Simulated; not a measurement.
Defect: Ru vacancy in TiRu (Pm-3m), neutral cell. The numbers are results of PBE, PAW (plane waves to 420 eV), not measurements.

Settings: 36 host sites, the relaxed PBE lattice, a 2×2×3 k-point mesh shifted by half a step, smearing 0.10 eV, spin-restricted, no image-charge correction. Static, classical nuclei. Forms of the defect that were not tried may lie lower.

Barriers: single points on a 3×3×5 k-point mesh shifted by half a step at the bands' geometries (they differ from the bands' own by up to 0.28 eV, and are uncertain by about as much).

Relaxed starting cell (atoms counted from 1):

```yaml
crystal:
  lattice:
    - [9.24498, 0.00000, 0.00000]
    - [0.00000, 9.24498, 0.00000]
    - [0.00000, 0.00000, 6.16332]
  atoms:
    - { symbol: Ti, position: [0.00202, 0.00203, 0.00509] }
    - { symbol: Ti, position: [0.00205, 0.00206, 0.49730] }
    - { symbol: Ti, position: [0.00204, 0.33082, 0.00515] }
    - { symbol: Ti, position: [0.00203, 0.33084, 0.49735] }
    - { symbol: Ti, position: [0.99995, 0.66642, 0.00060] }
    - { symbol: Ti, position: [0.99995, 0.66645, 0.50186] }
    - { symbol: Ti, position: [0.33081, 0.00205, 0.00515] }
    - { symbol: Ti, position: [0.33083, 0.00203, 0.49736] }
    - { symbol: Ti, position: [0.33082, 0.33083, 0.00510] }
    - { symbol: Ti, position: [0.33081, 0.33081, 0.49730] }
    - { symbol: Ti, position: [0.33292, 0.66645, 0.00060] }
    - { symbol: Ti, position: [0.33291, 0.66642, 0.50186] }
    - { symbol: Ti, position: [0.66642, 0.99996, 0.00060] }
    - { symbol: Ti, position: [0.66644, 0.99996, 0.50186] }
    - { symbol: Ti, position: [0.66643, 0.33292, 0.00059] }
    - { symbol: Ti, position: [0.66642, 0.33292, 0.50185] }
    - { symbol: Ti, position: [0.66643, 0.66644, 0.00205] }
    - { symbol: Ti, position: [0.66643, 0.66644, 0.50042] }
    - { symbol: Ru, position: [0.16643, 0.16643, 0.75123] }
    - { symbol: Ru, position: [0.16643, 0.49949, 0.25123] }
    - { symbol: Ru, position: [0.16643, 0.49909, 0.75123] }
    - { symbol: Ru, position: [0.16643, 0.83338, 0.25123] }
    - { symbol: Ru, position: [0.16643, 0.83378, 0.75123] }
    - { symbol: Ru, position: [0.49948, 0.16644, 0.25123] }
    - { symbol: Ru, position: [0.49907, 0.16644, 0.75123] }
    - { symbol: Ru, position: [0.49956, 0.49957, 0.25123] }
    - { symbol: Ru, position: [0.49844, 0.49844, 0.75123] }
    - { symbol: Ru, position: [0.49956, 0.83330, 0.25123] }
    - { symbol: Ru, position: [0.49843, 0.83444, 0.75124] }
    - { symbol: Ru, position: [0.83337, 0.16644, 0.25122] }
    - { symbol: Ru, position: [0.83378, 0.16644, 0.75122] }
    - { symbol: Ru, position: [0.83330, 0.49956, 0.25122] }
    - { symbol: Ru, position: [0.83443, 0.49844, 0.75123] }
    - { symbol: Ru, position: [0.83330, 0.83331, 0.25123] }
    - { symbol: Ru, position: [0.83443, 0.83444, 0.75123] }
```

End state 1 differs by these moves (Å; atoms that move under 0.08 Å are left out):

```csv
atom,element,Δx,Δy,Δz
20,Ru,0.00,-3.07,0.00
```

What forward and backward barriers to end state 1 does PBE, PAW give?

forward 3.82 eV, backward 3.82 eV; at the saddle point atom 20 has neighbours 4 Ti at 2.34 Å. The saddle point's order was not checked, and it lies on a symmetry element of the cell, where a band can be held.
